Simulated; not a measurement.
**rock-salt TiN (1 1 1) on alpha Ga2O3 (0 0 1) (film strained to the substrate, faces as cut)**

A periodic stack without vacuum, rock-salt TiN (1 1 1) on alpha Ga2O3 (0 0 1) (film strained to the substrate, faces as cut): substrate slab Ga12O18, film N12Ti12, surface cells [[1, 0], [0, 1]] and [[1, -2], [1, 1]], film strained by -2.8 and -2.8 %, faces Ga/Ga and N/Ti as cut (like faces can put a slab off its formula).

The start was prepared with a machine-learned potential, and the result is one local minimum, with the in-plane cell held and forces under 0.04 eV/Å; the film can end far from its bulk form.

These are PBE (plane waves to 420 eV, PAW) values and carry that method's errors. Spin–orbit coupling is left out; the runs are not spin-polarised; PBE gaps are too small against experiment. Its k-point mesh 6×6×1, Fermi–Dirac width 0.05 eV.

* **interface area**: 22.2 Å²
* **period**: 26.08 Å
* **gaps between the outermost planes at the two interfaces**: 2.00 and 1.06 Å
* **Ga–Ti contacts across the interfaces within 1.22 times the sum of covalent radii**: 6, mean 3.22 Å
* **O–Ti contacts across the interfaces within 1.22 times the sum of covalent radii**: 6, mean 1.98 Å
* **Ga–N contacts across the interfaces within 1.22 times the sum of covalent radii**: 1, mean 2.00 Å

```xyz
54
Lattice="5.0588 -0.0008 -0.0148 -2.5303 4.3813 0.0064 -1.3426 -0.0039 26.0855" Properties=species:S:1:pos:R:3 pbc="T T T"
Ga     0.3768    -0.4179     6.0819
Ga     2.9200     1.2564     4.0211
Ga     0.3672     2.6013     5.4155
Ga     2.9508     1.0700     7.7142
O      3.8763    -0.3122     4.4532
O      1.0800     1.2264     4.1195
O      1.9051     2.4946     6.7246
O     -0.3555     3.9524     6.7242
O     -0.3735     1.2091     6.6978
O     -1.3773     2.8524     4.6025
Ga     2.9513     1.0603    10.6613
Ga     0.4394     2.5243     8.3718
Ga     0.4298    -0.3944     9.9761
Ga     0.4279     2.5214    12.4439
O      1.4225     1.0473     9.0288
O     -1.3486     2.4276     8.9827
O      1.9815    -0.4444    11.2877
O     -0.3149     0.9716    11.2921
O      2.1505     2.6640    11.2854
O      3.7579    -0.2535     8.9937
Ga    -1.6407     2.6627     1.1862
Ga     0.4307    -0.4011    12.7915
Ga     2.9643     1.0609    14.2106
Ga     0.1088    -0.0392     2.9293
O     -1.1779     2.5326    13.5707
O      1.2462     3.9124    13.5586
O      3.7008     1.1770     2.2905
O      0.9571     3.9830    -0.2115
O      0.9740     1.0935    -0.1913
O      1.2321     1.1209    13.5551
N     -2.0924     3.9885    16.3454
N      2.9668     1.0670    16.2089
N      0.4384     2.5281    16.3446
N     -0.4037     1.0686    18.6425
N      2.1336     2.5245    18.6416
N     -0.3965     3.9940    18.6424
N     -1.2380     2.5283    21.0928
N      1.2959     3.9879    21.0865
N      1.2973     1.0719    21.0865
N     -2.0728     3.9883    23.6123
N      2.9859     1.0732    23.6003
N      0.4639     2.5293    23.6041
Ti    -1.2368     2.5410    17.1925
Ti     1.2899     3.9762    17.1869
Ti     1.2677     1.0667    17.1866
Ti    -2.0805     3.9899    19.8677
Ti     2.9784     1.0678    19.8255
Ti     0.4465     2.5283    19.8626
Ti    -0.3921     1.0696    22.3597
Ti     2.1467     2.5246    22.3241
Ti    -0.3858     3.9952    22.3597
Ti    -1.1744     2.5255    24.8124
Ti     1.2823     4.0363    24.8030
Ti     1.2832     1.0203    24.8054
```
